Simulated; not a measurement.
## Pulling apart rock-salt CaO on a (100) plane

A periodic column of 10 atoms of rock-salt CaO on a (100) plane, 12.1 Å high with a cross-section of 11.67 Å², is opened rigidly by δ between two planes (CaO and CaO) that lie 2.42 Å apart in the crystal; no atom relaxes. E is the energy per area over the closed crystal. It reaches 1.30 J/m² at δ = 3.5 Å and 1.309 J/m² at 7 Å, which is taken as W, the work of separation into unrelaxed faces. Rose's binding relation, made for metals, has E = W·[1 - (1 + t)·exp(-t)] with t = δ/λ, so each row gives a t, and t should be a line through zero in δ. At large t a small error in W moves t much: 1 % in W is about 0.05 at t = 3. These are PBE (plane waves to 420 eV, PAW) values and carry that method's errors. All rows share a 8×8×3 k mesh and Fermi-Dirac smearing of 0.05 eV (energies taken to zero smearing), without spin polarisation or spin-orbit coupling.

| δ (Å) | t | E (J/m²) |
|---|---|---|
| 0.30 | 0.68 | 0.195 |
| 0.45 | 1.01 | 0.351 |
| 0.60 | 1.34 | 0.505 |
| 0.80 | 1.76 | 0.689 |
| 1.00 | 2.18 | 0.840 |
| 1.70 | ? | ? |

Problem. Using a straight line, estimate the missing t at δ = 1.70 from the other rows, showing the fit.

Solution. With u = δ - 0.63, the rows have u = -0.33000, -0.18000, -0.03000, 0.17000, 0.37000. Means: u 0, t 1.394. About the means, the sum of products is 0.65940 and the sum of squares of u is 0.30800; the slope is their ratio. Least squares gives t = 1.394 + 2.141·u. Residuals (row less fit): -0.007, 0.001, 0.010, 0.002, -0.006; standard error 0.008 (degrees of freedom: 3). The slope gives λ = 0.47 Å, and the line's value at δ = 0 is 0.05, where the relation has zero. The relation's largest opening stress is W/(e·λ) = 1.309/(2.718 × 0.47) × 10 = 10 GPa; the steepest step between computed openings has 10 GPa. At the withheld row, u = 1.07000, so t = 1.394 + 2.141 × 1.07000 = 3.685. The calculation gives 3.63, 0.055 below the prediction (1.9 % of the range of t with the withheld row included). The row lies outside the fitted rows, so this is an extrapolation.

 Openings of 0.15, 1.3, 2.2 and 2.8 Å were run too and aren't shown. Only series are tabulated where E rises all the way to W of 0.6 J/m² or more and the shown t lie near a line through zero, so the table doesn't show how often the relation holds.

In energy, the predicted t means E = 1.309 × [1 - (1 + 3.68)·exp(-3.68)] = 1.15 J/m², against 1.15 J/m² from the run.

Each row is one calculation, so residuals can be the form's limits or numerical noise.
